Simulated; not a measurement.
Start from Li$_{3}$Bi (space group Fm-3m, No. 225; a = 6.6526 Å; a cell from a computed database, its experimental status unchecked). Axes: x, y, z lie along the cube axes.

Now apply this change: biaxial strain +0.50 %, plane normal [110], relaxed out of plane (Cartesian); in-plane vectors clamped, the third vector and the atoms free.

Levels (PAW): PBEsol (420 eV, without spin-orbit coupling); r2SCAN (500 eV, without spin-orbit coupling); HSE06 (420 eV, no SOC).

At the geometry relaxed with PBEsol, these levels gave the following band gaps, in shuffled order: (a) 0.79 eV, (b) 0.37 eV, (c) 0.74 eV.

Question: Match each gap to its level.

Answer: (a) HSE06; (b) PBEsol; (c) r2SCAN.

A biaxial case was relaxed in a doubled cell and then solved in the primitive one. Single points use the geometry relaxed with PBEsol. The hybrid gap comes from the SCF mesh plus the semilocal run's edge points and a few special points and is an upper bound. With Bi present, leaving out spin-orbit coupling can change the band edges. No phonon test of stability was made.
